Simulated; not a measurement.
Start of a relaxation of (GaAs)11/(ZnSe)3 zinc blende (110) superlattice on GaAs (the substrate's cell is 0.1 % off cubic on its mesh, so the two in-plane strains differ):

```yaml
crystal:
  lattice:
    - [4.06417, 0.00000, 0.00000]
    - [0.00000, 5.74176, 0.00000]
    - [0.00000, 0.00000, 28.43116]
  atoms:
    - { symbol: Ga, position: [0.00000, 0.00000, 0.00000] }
    - { symbol: As, position: [0.50000, 0.25000, 0.00000] }
    - { symbol: Ga, position: [0.50000, 0.50000, 0.07147] }
    - { symbol: As, position: [0.00000, 0.75000, 0.07147] }
    - { symbol: Ga, position: [0.00000, 0.00000, 0.14295] }
    - { symbol: As, position: [0.50000, 0.25000, 0.14295] }
    - { symbol: Ga, position: [0.50000, 0.50000, 0.21442] }
    - { symbol: As, position: [0.00000, 0.75000, 0.21442] }
    - { symbol: Ga, position: [0.00000, 0.00000, 0.28590] }
    - { symbol: As, position: [0.50000, 0.25000, 0.28590] }
    - { symbol: Ga, position: [0.50000, 0.50000, 0.35737] }
    - { symbol: As, position: [0.00000, 0.75000, 0.35737] }
    - { symbol: Ga, position: [0.00000, 0.00000, 0.42884] }
    - { symbol: As, position: [0.50000, 0.25000, 0.42884] }
    - { symbol: Ga, position: [0.50000, 0.50000, 0.50032] }
    - { symbol: As, position: [0.00000, 0.75000, 0.50032] }
    - { symbol: Ga, position: [0.00000, 0.00000, 0.57179] }
    - { symbol: As, position: [0.50000, 0.25000, 0.57179] }
    - { symbol: Ga, position: [0.50000, 0.50000, 0.64326] }
    - { symbol: As, position: [0.00000, 0.75000, 0.64326] }
    - { symbol: Ga, position: [0.00000, 0.00000, 0.71474] }
    - { symbol: As, position: [0.50000, 0.25000, 0.71474] }
    - { symbol: Zn, position: [0.50000, 0.50000, 0.78611] }
    - { symbol: Se, position: [0.00000, 0.75000, 0.78611] }
    - { symbol: Zn, position: [0.00000, 0.00000, 0.85737] }
    - { symbol: Se, position: [0.50000, 0.25000, 0.85737] }
    - { symbol: Zn, position: [0.50000, 0.50000, 0.92863] }
    - { symbol: Se, position: [0.00000, 0.75000, 0.92863] }
```

Method: PBE (plane waves to 420 eV, PAW). Scalar-relativistic, without spin–orbit coupling. Its k-point mesh 8×6×1, Fermi–Dirac width 0.01 eV.

Held fixed: cell quantities a, b, angles; free forces relaxed under 0.02 eV/Å.

What does it relax into, and how much energy is released?

The energy falls by 0.084 eV, and the end has space group Pmm2, which the start had and the run cannot lower.

```yaml
crystal:
  lattice:
    - [4.06417, 0.00000, 0.00000]
    - [0.00000, 5.74176, 0.00000]
    - [0.00000, 0.00000, 28.45137]
  atoms:
    - { symbol: Ga, position: [0.00000, 0.00729, 0.00248] }
    - { symbol: As, position: [0.50000, 0.25199, 0.99952] }
    - { symbol: Ga, position: [0.50000, 0.49238, 0.07166] }
    - { symbol: As, position: [0.00000, 0.74286, 0.07155] }
    - { symbol: Ga, position: [0.00000, 0.99454, 0.14295] }
    - { symbol: As, position: [0.50000, 0.24464, 0.14331] }
    - { symbol: Ga, position: [0.50000, 0.49449, 0.21464] }
    - { symbol: As, position: [0.00000, 0.74448, 0.21443] }
    - { symbol: Ga, position: [0.00000, 0.99454, 0.28590] }
    - { symbol: As, position: [0.50000, 0.24451, 0.28600] }
    - { symbol: Ga, position: [0.50000, 0.49453, 0.35737] }
    - { symbol: As, position: [0.00000, 0.74454, 0.35737] }
    - { symbol: Ga, position: [0.00000, 0.99454, 0.42884] }
    - { symbol: As, position: [0.50000, 0.24451, 0.42874] }
    - { symbol: Ga, position: [0.50000, 0.49449, 0.50010] }
    - { symbol: As, position: [0.00000, 0.74448, 0.50030] }
    - { symbol: Ga, position: [0.00000, 0.99454, 0.57179] }
    - { symbol: As, position: [0.50000, 0.24464, 0.57143] }
    - { symbol: Ga, position: [0.50000, 0.49238, 0.64307] }
    - { symbol: As, position: [0.00000, 0.74286, 0.64319] }
    - { symbol: Ga, position: [0.00000, 0.00729, 0.71225] }
    - { symbol: As, position: [0.50000, 0.25199, 0.71522] }
    - { symbol: Zn, position: [0.50000, 0.50765, 0.78408] }
    - { symbol: Se, position: [0.00000, 0.76458, 0.78638] }
    - { symbol: Zn, position: [0.00000, 0.02261, 0.85737] }
    - { symbol: Se, position: [0.50000, 0.27041, 0.85737] }
    - { symbol: Zn, position: [0.50000, 0.50765, 0.93066] }
    - { symbol: Se, position: [0.00000, 0.76458, 0.92836] }
```
